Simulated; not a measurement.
**Ag2O: response to strain**

Start from Ag2O (space group Pn-3m, No. 224; a = 4.8124 Å). Axes: x, y, z lie along the cube axes.

Strains are applied to the cell and any free atomic positions relax.

Method: plane-wave PAW DFT at the PBE level (unnamed code 420 eV), no SOC.

Notes on the quantities. energy relative to the base: free energy F. A dash in a strained row means that the displacement is not listed, not that it is zero.

```tsv
change	largest internal atomic displacement	shortest interatomic distance	energy relative to the base
base	–	2.084 Å	0 meV/atom
tensor shear ε_xy = +1.33 %	0.029 Å	2.082 Å	0.0 meV/atom
tensor shear ε_xy = +1.67 %	…	2.082 Å	+0.1 meV/atom
tensor shear ε_xy = +2.00 %	0.043 Å	2.082 Å	+0.1 meV/atom
tensor shear ε_xy = +0.33 %	–	2.083 Å	0.0 meV/atom
tensor shear ε_xy = +0.67 %	0.014 Å	2.083 Å	0.0 meV/atom
tensor shear ε_xy = +1.00 %	0.022 Å	2.083 Å	0.0 meV/atom
```

### Question
Some entries are withheld; estimate them.

### Answer

- tensor shear ε_xy = +1.67 %, largest internal atomic displacement: 0.036 Å

A case with no gap was solved on a k-mesh chosen for an insulator, which is coarse for it. Whether these cells are dynamically stable was not tested. Ag2O is a semiconductor in reality; PBE strongly underestimates its gap. All final runs are without spin polarisation.
